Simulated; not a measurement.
# A computed series for Ni: response to strain

Take Ni in the fcc (Cu type) structure (space group Fm-3m, No. 225; a = 3.521 Å; ferromagnetic; relaxed with 0.1 eV smearing) as the base. Axes: x, y, z lie along the cube axes.

Strains are applied to the cell and any free atomic positions relax; under stress the whole cell relaxes.

The values are results of PBE (plane waves to 420 eV, PAW, without spin-orbit coupling), not measurements.

Candidates:
(a) isotropic strain −4.79 %
(b) uniaxial strain ε_zz = −2.10 %
(c) isotropic strain −4.87 %
(d) uniaxial strain ε_xx = +1.05 %
(e) uniaxial stress, 1 GPa compression along x

Notes on the quantities. energy relative to the base: free energy F.

Task: Order them by energy relative to the base, highest first.

Result: (c) isotropic strain −4.87 % (+174 meV/atom), (a) isotropic strain −4.79 % (+168 meV/atom), (b) uniaxial strain ε_zz = −2.10 % (+4.3 meV/atom), (d) uniaxial strain ε_xx = +1.05 % (+1.0 meV/atom), (e) uniaxial stress, 1 GPa compression along x (+0.2 meV/atom)

Other magnetic orders, which the real material may have, were not ruled out. Beyond what the load breaks, stability against distortions was not tested.

The program is an electronic-structure code.
